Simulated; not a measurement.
Base system: KF in the rock salt structure (space group Fm-3m, No. 225; a = 5.4207 Å). Axes: x, y, z lie along the cube axes.

Calculations: PBE (plane waves to 420 eV, PAW, spin-orbit coupling left out).

Base values:

* **Electron mass**: 0.55 mₑ (at Γ)
* **Valence-band top at Γ**: 0.00, 0.00, 0.00 eV
* **Shortest interatomic distance**: 2.710 Å

Modification: biaxial strain +2.08 %, plane normal [111], relaxed out of plane (Cartesian); in-plane vectors clamped, the third vector and the atoms free.

**Question.** Predict the new electron mass.

**Answer.** The electron mass stays 0.55 mₑ (at Γ).

**Question.** What happens to the valence-band top at Γ?

**Answer.** The valence-band top at Γ (three highest levels, from the VBM) changes from 0.00, 0.00, 0.00 eV to 0.00, -0.04, -0.04 eV.

**Question.** Predict the new in-plane stress.

**Answer.** The mean in-plane stress (compression positive) comes out as -1.0 GPa.

**Question.** Estimate the effect on the shortest interatomic distance.

**Answer.** The shortest interatomic distance grows by 0.0221 Å to 2.733 Å.

The levels and masses belong to the bands next to the band gap. Masses are band curvatures over ±0.01 Å⁻¹ around the edge. Stability against distortions was not tested.

The program is a first-principles code.
